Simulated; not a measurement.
Base system: BeSe in the zinc blende structure (space group F-43m, No. 216; a = 5.178 Å). Axes: x, y, z lie along the cube axes.

Computed with PBE, PAW, 420 eV (no spin-orbit coupling).

For the base:

| Property | Result |
|---|---|
| Pressure | 0.01 GPa |
| Valence-band top at Γ | 0.00, 0.00, 0.00 eV |
| Band gap | 2.67 eV |

It is then changed as follows: tensile biaxial strain of 2.50 % in the plane normal to [111], as in epitaxy on a mismatched substrate; the out-of-plane cell vector and the atoms relax.

Q: What happens to the pressure?

A: The pressure (mean of the normal stresses, compression positive) falls by 2.74 GPa (0.01 GPa → -2.73 GPa).

Q: Estimate the effect on the valence-band top at Γ.

A: The valence-band top at Γ (three highest levels, from the VBM) becomes 0.00, -0.20, -0.20 eV (base: 0.00, 0.00, 0.00 eV).

Q: Predict the new band gap.

A: The band gap drops by 0.07 eV, from 2.67 eV to 2.60 eV.

Q: What happens to the ratio −ε⊥/ε∥?

A: The ratio −ε⊥/ε∥ comes out as 0.37.

Stability against distortions was not tested.
